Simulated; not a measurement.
**CsCl-type CsBr: Voigt–Reuss–Hill shear modulus by level of theory**

No measured value is used here.

Problem. Put these levels in order of the Voigt–Reuss–Hill shear modulus that they give for CsCl-type CsBr, smallest first: HSE06, LDA, r²SCAN.

Solution. HSE06 (7.4 GPa), r²SCAN (9.3 GPa), LDA (12.2 GPa)

Unless a cell is named, each level is at its own relaxed cell (LDA 35.47, r²SCAN 40.39, HSE06 41.37 Å³/atom).

Each level is taken at its own relaxed cell. Cutoffs differ between the levels. The program's density-functional and Hartree–Fock values are scalar-relativistic unless marked +SOC, with PAW data made under PBE.
